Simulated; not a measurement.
Short convergence ladders for NaCl (Fm-3m, 2 atoms in the cell)

```
NaCl
1.0
    0.00000     2.82846     2.82846
    2.82846     0.00000     2.82846
    2.82846     2.82846     0.00000
Na Cl
1 1
Direct
  0.00000   0.00000   0.00000
  0.50000   0.50000   0.50000
```

Base method: PBE (plane waves, PAW).

Base settings: basis.ecutwfc = 30.9 Ry; kpoints.mp_grid.grid = 8 8 8; hamiltonian.xc = pbe; hamiltonian.pseudopotentials = {kind: paw} (the program's default PAW files); scf.occupations.method = fermi_dirac; scf.occupations.width = 0.0007 Ry.

The count of work is k-points × plane waves × bands × iterations; it is no time. Core times come from one kind of shared machine, to one figure; runs under 30 s give none.

**Zone-centre phonons against the cutoff**

In this ladder: scf.occupations.method = fixed; scf.occupations.width = default; phonons.method = dfpt; phonons.dielectric = true; phonons.rigid_motions = translations.

The mesh stays at the base's, so the ladder's end is converged at best in this setting alone.

Frequencies are those of the unrelaxed cell, without the LO-TO term of polar crystals.

Only quantities that move along the ladder and can be compared are tabulated.

ε∞ and Born charges come from denser meshes that the program picks itself.

```csv
basis.ecutwfc,highest zone-centre frequency (cm⁻¹),largest Born charge (mean of the diagonal) (e)
15.4 Ry,173.1,1.091
18.4 Ry,161.4,1.100
21.7 Ry,158.5,1.101
26.1 Ry,159.6,1.100
30.9 Ry,159.6,1.101
37.1 Ry,159.5,1.101
46.3 Ry,159.5,1.101
```

Coarsest basis.ecutwfc that holds the highest zone-centre frequency within 5 cm⁻¹ of the last step, with all finer ones: 18.4 Ry; the step before is off by 14 cm⁻¹.

Coarsest basis.ecutwfc that holds the largest Born charge (mean of the diagonal) within 0.005 e of the last step, with all finer ones: 18.4 Ry; the step before is off by 0.010 e.

**The force threshold of a relaxation**

On NaCl (I4mm, 2 atoms in the cell): one atom moved by 0.15 angstrom.

In this ladder: relax = atoms.

The mesh stays at the base's, so the ladder's end is converged at best in this setting alone.

Only quantities that move along the ladder and can be compared are tabulated.

| relax.f_tol | free energy less the last step's (meV/atom) | largest force left (eV/Å) | relaxation steps |
|---|---|---|---|
| 0.2 eV/Å | 2.55 | 0.1184 | 2 |
| 0.1 eV/Å | 0.00 | 0.0039 | 3 |
| 0.05 eV/Å | 0.00 | 0.0039 | 3 |
| 0.03 eV/Å | 0.00 | 0.0039 | 3 |
| 0.02 eV/Å | 0.00 | 0.0040 | 4 |
| 0.01 eV/Å | 0.00 | 0.0040 | 4 |
| 0.005 eV/Å | 0.00 | 0.0040 | 4 |
| 0.002 eV/Å | 0.00 | 0.0001 | 5 |
| 0.001 eV/Å | 0.00 | 0.0001 | 5 |

Coarsest relax.f_tol that holds the largest force left within 0.005 eV/Å of the last step, with all finer ones: 0.1 eV/Å; the step before is off by 0.12 eV/Å.

Coarsest relax.f_tol that holds the free energy within 0.5 meV/atom of the last step, with all finer ones: 0.1 eV/Å; the step before is off by 2.5 meV/atom.

**The size of the supercell around a displaced atom**

On NaCl (Fm-3m, 4 atoms in the cell), and larger cells.

Steps: 2 x 1 x 1 supercell, one Cl atom moved by 0.02 angstrom along z; 2 x 2 x 1 supercell, one Cl atom moved by 0.02 angstrom along z; and so on, with the mesh thinned in proportion.

Only quantities that move along the ladder and can be compared are tabulated.

| atoms | largest change of a force by the displacement (eV/Å) | count of work / last | core time / last (rough) |
|---|---|---|---|
| 4 | 0.0387 | 0.12 | – |
| 8 | 0.0483 | 0.12 | – |
| 16 | 0.0472 | 0.19 | – |
| 24 | 0.0482 | 0.86 | 0.6 |
| 36 | 0.0492 | 1.0 | 0.7 |
| 54 | 0.0493 | 1.0 | 1 |

Smallest size that holds the largest change of a force by the displacement within 0.0005 eV/Å of the last step, with all finer ones: 36; the step before is off by 0.0011 eV/Å.

On the base run: the starting cell has typed, rounded lattice constants, without a prior relaxation at this level. Its lattice was rescaled by up to half a per cent.

Left out of this page: 1 run of the series stopped by limits of time or memory.

Keys are those of the program.
